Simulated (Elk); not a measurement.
**Several settings converged on Be (P-3m1, 2 atoms in the cell)**

```xyz
2
Lattice="1.1393 -1.9733 0.0000 1.1393 1.9733 0.0000 0.0000 0.0000 3.5621" Properties=species:S:1:pos:R:3 pbc="T T T"
Be     1.1393     0.6578     0.9405
Be     1.1393    -0.6578     2.6716
```

Base method: PBE, all-electron FP-LAPW, Elk's shipped species files, APW+lo basis with extra local orbitals run with Elk.

Base settings: xctype = 20; rgkmax = 8; stype = 3; swidth = 0.00367493 Ha; ngridk = 8 8 4; gmaxvr = 16 1/bohr; nxlo = 2; lorbcnd = true; lmaxi = 2.

**The k-point mesh**

The second cell is the first with its lattice scaled by 0.98.

Only quantities that move along the ladder and can be compared are tabulated.

| ngridk | free energy less the last step's (meV/atom) | energy of the compressed cell less the first (meV/atom) |
|---|---|---|
| 3 3 2 | 619.92 | 38.10 |
| 4 4 3 | 62.01 | 11.14 |
| 6 6 3 | 41.26 | 10.33 |
| 7 7 4 | 39.76 | 11.06 |
| 8 8 4 | 7.46 | 9.01 |
| 9 9 5 | -17.58 | 8.49 |
| 10 10 6 | 0.00 | 9.50 |

Coarsest ngridk that holds the free energy within 5 meV/atom: not settled: the last two steps still differ by 18 meV/atom, over half the tolerance, so the ladder does not show it.

Coarsest ngridk that holds the energy of the compressed cell less the first within 2 meV/atom: not settled: the last two steps still differ by 1.0 meV/atom, over half the tolerance, so the ladder does not show it.

**The k-point mesh at a smearing width of 0.05 eV**

In this ladder: swidth = 0.00183747 Ha.

The second cell is the first with its lattice scaled by 0.98.

Only quantities that move along the ladder and can be compared are tabulated.

| ngridk | free energy less the last step's (meV/atom) | energy of the compressed cell less the first (meV/atom) |
|---|---|---|
| 6 6 3 | 51.86 | 10.38 |
| 7 7 4 | 53.37 | 11.07 |
| 8 8 5 | 6.93 | 8.78 |
| 10 10 6 | 11.15 | 9.56 |
| 12 12 7 | -5.54 | 8.54 |
| 15 15 8 | 0.00 | 8.63 |

Coarsest ngridk that holds the energy of the compressed cell less the first within 1 meV/atom of the last step, with all finer ones: 8 8 5; the step before is off by 2.4 meV/atom.

Coarsest ngridk that holds the free energy within 5 meV/atom: not settled: the last two steps still differ by 5.5 meV/atom, over half the tolerance, so the ladder does not show it.

**The width of Gaussian smearing**

In this ladder: stype = 0; ngridk = 13 13 7.

Narrow widths need finer meshes than wide ones, so the last steps can hold mesh noise.

Only quantities that move along the ladder and can be compared are tabulated; pressure and forces are left out, as mesh noise rules them at narrow widths.

```csv
swidth,total energy (no entropy term) less the last step's (meV/atom)
0.0367493 Ha,28.05
0.0183747 Ha,4.91
0.0110248 Ha,1.23
0.00367493 Ha,0.00
```

Widest swidth that holds the total energy (no entropy term) within 2 meV/atom: not settled: the last two steps still differ by 1.2 meV/atom, over half the tolerance, so the ladder does not show it.

On the base run: the starting cell has typed, rounded lattice constants, without a prior relaxation at this level. Its lattice was rescaled by up to half a per cent. One atom was moved a little off its site on purpose. Values depend on the basis (sphere radii, cutoffs, local orbitals), which need not be converged. Without a gap this mesh is coarse (it stands for a supercell whose shortest vector is 14 Å).

Left out of this page: 2 runs of the series outside the window shown, repeating another row's setting, or not comparable.
